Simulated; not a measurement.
**A computed series for SnS: pressure series**

The parent structure is SnS in the zinc blende structure (space group F-43m, No. 216; a = 6.416 Å; a hypothetical cell from a computed database; SnS is orthorhombic, Pnma, at ambient conditions).

Cell and atoms are relaxed at each pressure.

Method: plane-wave PAW DFT at the PBEsol level (unnamed code 420 eV), scalar-relativistic without spin-orbit coupling.

Notes on the quantities. enthalpy: H = E + PV relative to the base's energy.

| variant | band gap | enthalpy | lattice parameter a |
|---|---|---|---|
| base | zero | – | 6.416 Å |
| pressure −2 GPa | … | -0.42 eV/atom | 6.546 Å |
| pressure −1 GPa | zero | -0.21 eV/atom | … |
| pressure 0.3 GPa | zero | +0.06 eV/atom | … |
| pressure 0.7 GPa | zero | +0.14 eV/atom | 6.377 Å |
| pressure 1.5 GPa | zero | +0.30 eV/atom | 6.334 Å |
| pressure 3 GPa | zero | +0.60 eV/atom | 6.260 Å |
| pressure 5 GPa | zero | +0.97 eV/atom | … |
| pressure 7.5 GPa | zero | +1.42 eV/atom | 6.077 Å |
| pressure 10 GPa | zero | +1.85 eV/atom | 5.998 Å |

Problem. Complete the table.

Solution. 
- pressure −2 GPa, band gap: 0.11 eV
- pressure −1 GPa, lattice parameter a: 6.478 Å
- pressure 0.3 GPa, lattice parameter a: 6.399 Å
- pressure 5 GPa, lattice parameter a: 6.172 Å

Load acts through the strain it causes; cell and atoms are relaxed under it. No phonon test of stability was made. The cubic symmetry was kept throughout, and competing phases, the orthorhombic ground state among them, were not computed. All final runs are without spin polarisation. The gaps belong to this zinc blende cell, not to orthorhombic SnS, which is a semiconductor, and a zero or small gap can also be the functional's error.
